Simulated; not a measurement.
Data:

```yaml
crystal:
  lattice:
    - [0.00000, 1.80487, 1.80487]
    - [1.80487, 0.00000, 1.80487]
    - [1.80487, 1.80487, 0.00000]
  atoms:
    - { symbol: N, position: [0.25000, 0.25000, 0.25000] }
    - { symbol: B, position: [0.00000, 0.00000, 0.00000] }
```

No spin polarisation.

Computed with r2SCAN (PAW, without spin-orbit coupling). Γ-centred 16×16×16 mesh, Fermi–Dirac width 0.05 eV.

### Question
Predict the gap character.

### Answer
Indirect, Γ → X.

### Question
Predict the electron mass (principal values).

### Answer
0.29, 0.29, 0.87 mₑ (at X).

Masses are band curvatures over ±0.01 Å⁻¹ around the edge. Stability against distortions was not tested. The cell was made from BAs by this change: As → N.
